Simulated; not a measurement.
PbI2: thickness series

Base system: PbI₂ in the CdI2 type structure (space group P-3m1, No. 164; a = 4.559 Å, c = 6.973 Å).

Free-standing slabs (3 atom(s) a layer) normal to the stacking axis with 15 Å of vacuum; in-plane cell relaxed.

Calculations: PBE-D3(BJ) (PAW, scalar-relativistic without spin-orbit coupling), earlier PAW set.

Computed cases, in order: 1 layer; 2 layers; 3 layers; 4 layers.

**Question.** Between which two neighbouring cases does the gap turn between direct and indirect?

**Answer.** Between 2 layers (2.45 eV, indirect, K–Γ (83 % along) → Γ) and 3 layers (2.34 eV, direct at Γ). The whole series: 1 layer: 2.59 eV, indirect, K–Γ (67 % along) → Γ; 2 layers: 2.45 eV, indirect, K–Γ (83 % along) → Γ; 3 layers: 2.34 eV, direct at Γ; 4 layers: 2.28 eV, direct at Γ.

With I and Pb present, leaving out spin-orbit coupling can change the band edges. Gaps are read on the SCF mesh and a high-symmetry path. Whether these cells are dynamically stable was not tested.
